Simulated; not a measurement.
Terminations of the (111)A surface of zinc-blende AlAs (Al plane on top), measured from the surface '2x2 with 3 H on 4 top atoms'. Atoms come from or go to: Al: fcc Al, As: rhombohedral As, H: ½ H2(g), I: ½ I2(g), Mg: hcp Mg, O: ½ O2(g), Si: silicon. ΔE is the energy of forming the row's surface from that one (negative: more stable at these reservoirs); the vacuum level's shift is aligned on the shared bottom. No zero-point or thermal terms. These are constructed structures in small cells; real faces may alloy, dewet or reconstruct in larger ones, and not all known structures of the face are among them. Slabs of about 14 Å, Fermi-Dirac smearing of 0.025 eV. Bottom of the slabs: H caps. Relaxed from the named starts with such symmetry as they have, on meshes of like density; energies extrapolated to zero smearing; spin only where a row says so; no spin-orbit coupling, no U. Brackets mark spin-polarised runs, whose order is one that fits the cell. Where a second, spin-polarised start was run, the lower counts. A dash marks a value that is undefined for that row (no clear gap, or no work function of a gapped slab) or was not read reliably on its mesh.

Calculation: PBE (plane waves to 420 eV, PAW).

```
surface                                                                 atoms added per 1x1  ΔE per 1x1 (eV)  slab gap (eV)  shift of the vacuum level (eV)  work function (eV)
----------------------------------------------------------------------  -------------------  ---------------  -------------  ------------------------------  ------------------
2x2 Si adatom at T4 [spin, 1.0 μB a cell]                                 -0.75 H, +0.25 Si             0.69           0.31                           -0.77                   –
2x2 Al adatom at H3                                                       +0.25 Al, -0.75 H                …           0.32                           -1.24                   –
2x2 As adatom at T1 (2 Al–As bonds formed) [spin start, no net moment]    +0.25 As, -0.75 H             0.28           0.85                           -0.40                   –
I on every top atom [spin start, no net moment]                               -0.75 H, +1 I            -1.16              –                           -0.27                5.58
2x2 As adatom at H3                                                       +0.25 As, -0.75 H             0.28              …                           -0.39                   –
2x2 O adatom at H3 (3 Al–O bonds formed) [spin, 1.0 μB a cell]             -0.75 H, +0.25 O            -0.23           0.69                           -1.16                   –
2x2 cell from a buckled start [spin, 2.8 μB a cell]                                 -0.75 H             0.77              –                           -0.83                4.15
2x2 Mg adatom at T4 [spin, 1.0 μB a cell]                                 -0.75 H, +0.25 Mg             0.69           0.31                           -1.42                   –
```

Q: Fill in the missing entries.

A: 
- 2x2 Al adatom at H3, ΔE per 1x1 (eV): 0.68
- 2x2 As adatom at H3, slab gap (eV): 0.86
